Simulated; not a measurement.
The reference is AgBr in the rock salt structure (space group Fm-3m, No. 225; a = 5.841 Å). Axes: x, y, z lie along the cube axes.

All numbers come from PBE, PAW, 420 eV (without spin-orbit coupling).

For the base:

```
Item                  Result
-------------------  -------
Smallest direct gap  2.44 eV
Band gap             0.69 eV
```

The change: a free-standing slab of 7 layers (14 atoms, 2 a layer) is cut normal to the z axis, with 15 Å of vacuum and the in-plane cell held at bulk.

Problem. Estimate the effect on the smallest direct gap, band gap, excess energy per area of both faces and gap character.

Solution. The smallest direct gap shrinks by 0.33 eV, from 2.44 eV to 2.11 eV; the band gap increases by 0.09 eV to 0.78 eV; the excess energy per area of both faces (slab less bulk energy over the cell's area: twice a surface energy) amounts to 0.22 J/m²; the gap character is indirect, X → Γ.

The excess energy carries the mismatch between the slab's and the bulk's meshes. No phonon test of stability was made. k-point labels follow each cell's own Brillouin zone.
